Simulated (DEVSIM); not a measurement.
Device: Ti/HfO2/n-Si capacitor, at 300 K.

```tsv
layer (left to right)	material	thickness (nm)	Nd (cm⁻³)
1	HfO2	9.30	-
2	Si	500	1.3e18
```

Metal gate on the left, work function 4.33 eV. Fixed charge at the semiconductor interface 5.8e10 cm⁻² (in units of +e); no interface traps.

Constants are typed, rounded textbook-type inputs, not results; the design itself was drawn at random and stands for no fabricated device. Values at 300 K.

| parameter | HfO2 | Si |
|---|---|---|
| gap (eV) | 5.7 | 1.124 |
| affinity (eV) | 2.5 | 4.05 |
| permittivity | 22 | 11.7 |
| Nc (cm⁻³) | - | 2.86e19 |
| Nv (cm⁻³) | - | 3.1e19 |

Simulated with DEVSIM: 1D Poisson equation in equilibrium, Boltzmann statistics, complete ionisation; no quantum confinement or tunnelling. Metal contacts follow the ideal Schottky-Mott rule: no Fermi-level pinning, no interface dipoles.

The HfO2 thickness was swept, all else fixed.

```json
[
 {"HfO2 thickness (μm)": "0.0037", "minimum of the low-frequency capacitance (μF/cm²)": "0.347", "capacitance of the dielectric stack (μF/cm²)": "5.26", "threshold voltage (band bending 2φF) (V)": "-0.89"},
 {"HfO2 thickness (μm)": "0.0051", "minimum of the low-frequency capacitance (μF/cm²)": "0.335", "capacitance of the dielectric stack (μF/cm²)": "3.82", "threshold voltage (band bending 2φF) (V)": "-0.94"},
 {"HfO2 thickness (μm)": "0.0065", "minimum of the low-frequency capacitance (μF/cm²)": "0.332", "capacitance of the dielectric stack (μF/cm²)": "3.00", "threshold voltage (band bending 2φF) (V)": "-0.98"},
 {"HfO2 thickness (μm)": "0.0079", "minimum of the low-frequency capacitance (μF/cm²)": "0.319", "capacitance of the dielectric stack (μF/cm²)": "2.47", "threshold voltage (band bending 2φF) (V)": "…"},
 {"HfO2 thickness (μm)": "0.0093", "minimum of the low-frequency capacitance (μF/cm²)": "0.315", "capacitance of the dielectric stack (μF/cm²)": "2.09", "threshold voltage (band bending 2φF) (V)": "-1.07"},
 {"HfO2 thickness (μm)": "0.011", "minimum of the low-frequency capacitance (μF/cm²)": "0.304", "capacitance of the dielectric stack (μF/cm²)": "1.77", "threshold voltage (band bending 2φF) (V)": "-1.13"}
]
```

Problem. Fill in the missing entries.

Solution. 
- 0.0079, threshold voltage (band bending 2φF) (V): -1.03
